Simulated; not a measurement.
A geometry from early in the relaxation of a constructed model of the (0001) surface of hcp Os, a layer of Pd in place of the second plane (bottom of the slab: a bare face, its two planes held).

```xyz
6
Lattice="2.7542 0.0000 0.0000 -1.3771 2.3852 0.0000 0.0000 0.0000 27.0000" Properties=species:S:1:pos:R:3 pbc="T T T"
Os     1.3771     0.7951     8.0969
Os     0.0000     1.5902    10.2701
Os     1.3771     0.7951    12.3989
Os     0.0000     1.5902    14.4739
Pd     1.3771     0.7951    16.8275
Os     0.0000     1.5902    19.1000
```

Model: 6-atom slab, 10.8 Å thick at the start, 16x16x1 mesh, Fermi-Dirac 0.1 eV, dipole correction, one frame; held to the start's symmetry, so lower structures may exist; no spin, no spin-orbit, no U.

### Question
Which of the free atoms feel forces over three tenths of the largest in PBE run with an electronic-structure code, and what are they? Held atoms (counted from 1): 1, 2.

### Answer


```csv
atom,Fx (eV/Å),Fy,Fz
Os4,0.00,0.00,0.98
Os6,0.00,0.00,-0.38
```
